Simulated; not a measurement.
Structure of amorphous tellurium (Te84) (periodic cell):

```xyz
84
Lattice="14.6188 0.0000 0.0000 0.0000 14.6188 0.0000 0.0000 0.0000 14.6188" Properties=species:S:1:pos:R:3 pbc="T T T"
Te     5.2735    11.9558     0.8291
Te     1.7709     2.3468     0.2102
Te     5.8202     8.1505    13.9249
Te     2.8984    13.0920     8.3734
Te     9.2200    10.0732     2.1247
Te    11.5351     1.8104    12.0495
Te     0.7548     5.1435     7.8199
Te    11.2200    12.9791    14.2855
Te     4.9970     0.3528     3.1310
Te    13.5621     9.9263     1.2081
Te    13.4944    14.6084    13.2912
Te     6.2237     1.6978     0.7176
Te    13.8756     3.7492     3.4336
Te    12.3682    10.8071     5.1250
Te     7.9050     6.0013    14.0314
Te     0.5415    11.8463     5.4736
Te     8.0896    11.3746    14.4242
Te     8.3724     3.3545     2.5112
Te     5.4573     2.0687     5.2582
Te     3.4831     8.9372    10.3612
Te     6.3436     0.2428     8.8532
Te    12.1867     2.0384     8.3407
Te     2.5286    13.5196    11.5251
Te    10.4984     2.5968    14.5608
Te    11.5396    12.4598     2.7024
Te    12.7717     5.4618    13.7898
Te    12.1563    13.3707     6.9896
Te    12.9859     8.3283     3.6049
Te     7.7892    12.0089     3.7414
Te     5.6833     9.8428     2.8599
Te     9.1471     0.1366     0.4886
Te    10.8628     8.7526    10.2546
Te     7.6352     2.5834    12.5648
Te     8.0465     9.0174     6.9505
Te     1.9993     9.2955     7.6094
Te     3.2816     4.7406     0.2320
Te     1.6004     2.1571     3.0891
Te     5.4509     4.2620     2.1777
Te     8.7783    11.6851     6.3777
Te     4.8575     3.9901     8.1761
Te    11.0395     9.0970    14.3053
Te     8.8316     2.6493     6.3420
Te     2.3881    12.7756     1.6831
Te     6.1472     6.4116     4.4575
Te     5.8136     6.6254     7.4145
Te     9.7322     1.3171     3.9857
Te     9.0868     5.7578     4.4115
Te     2.1079     2.2863     8.7310
Te     9.0961    10.8613     9.5351
Te     3.2045     9.5322    13.3711
Te     3.0643     3.4872     5.8878
Te     3.8366     9.6372     5.4049
Te     1.3428    10.5174     2.9795
Te    14.3952     7.6789     7.0172
Te    13.6789    14.2843     2.8980
Te     5.8337    12.1429     8.5915
Te     5.6297    11.4925    11.3946
Te    12.6167     1.0670     5.1587
Te     6.0206     7.6983    10.4323
Te     0.4522     0.1066     7.7465
Te     7.1965    13.7883    12.1871
Te     0.4989    11.9574    14.0722
Te    11.9905     4.8419     8.0305
Te     9.8680    13.2565    10.9983
Te     0.9412     7.6841    13.3346
Te     5.0225     5.6162    12.3230
Te    13.7973     4.0703    11.5320
Te    13.9343    12.9704    10.3936
Te     1.2899     1.4743    11.6656
Te     4.5210    14.5043    13.7133
Te    10.2044     8.3297     5.1163
Te     3.4900    12.6417     5.5843
Te     3.6688     7.9680     1.6973
Te     3.1393     6.8569     4.3224
Te     5.2411     2.8748    11.1809
Te     9.1506     0.8615     8.5771
Te     9.2300     6.4971    10.7450
Te    13.0716    10.8697    12.1520
Te    13.3133    11.0753     8.4035
Te    14.3974     8.4751    10.8582
Te    10.0214     6.8124     1.0631
Te     1.3018     5.8918    10.5741
Te    14.2746     5.7678     1.5480
Te     9.2264     5.4253     8.0684
```

Method: PBE, scalar-relativistic without spin-orbit coupling, PAW (unnamed code default set, large-core Te) (plane waves to 420 eV).

It comes from a melt-quench run on a machine-learned potential (CHGNet), relaxed afterwards by DFT. The hot cell started wider than the set density and was brought back towards it in steps. It is the lowest in DFT energy of 4 quenches. It is a model cell: composition and starting density were chosen by hand, and all elements were melted together. No dispersion term was used. A short ab initio anneal came between quench and relaxation. Its density started from a set value of 5.70 and ended at 5.70 g/cm³. The simulated quench (nominally 33 K/ps over its main leg) is rapid and tends to freeze in more defects than a deposited or slowly cooled glass has. A cell of this size samples the disorder only roughly. The volume was held where the preparation left it, at a PBE pressure of 0.3 GPa. On a 2×2×2 Γ-centred mesh force components of up to 0.21 eV/Å stay, since the relaxation ran on the zone centre alone.

Neighbours within Te-Te 3.31 Å count as bonded.

Problem. Give the coordination numbers, mean bond lengths and angles.

Solution. 
- Mean coordination of Te: 2.98 (25 with 2, 39 with 3, 17 with 4, 3 with 5)
- Mean Te-Te bond: 3.002 Å (spread 0.150 Å, 125 counted)
- Bond angle at Te: mean 106.6°, spread 29.1°
